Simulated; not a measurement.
A 32-atom cell of (Ga,In)As started in the zinc blende structure, site fractions Ga 0.625, In 0.375, short-range order -0.02 among the nearest mixed sites (0 is random, a negative value favours unlike neighbours), space group P1 at the end. The mixed sublattice has 16 sites.

The mixing enthalpy is taken against the end members in the zinc blende type, relaxed in the same cell and mesh.

The numbers are results of PBE (plane waves to 420 eV, PAW), not measurements. Spin–orbit coupling is left out; PBE gaps are too small against experiment. Its k-point mesh 3×3×3, Fermi–Dirac width 0.01 eV.

```
cell       energy at zero smearing (eV)
---------  ----------------------------
GaAs                        -138237.745
InAs                        -167271.493
Ga5In3As8                   -149124.952
```

Q: Work out the mixing enthalpy per mixed site and the interaction parameter Ω of a regular solution.

A: With x = 6/16 of the second end member, ΔH = [-149124.952 − 10/16 × (-138237.745) − 6/16 × (-167271.493)] / 16 = 28.0 meV against the separate end members. Ω = ΔH / x(1 − x) = 119 meV.
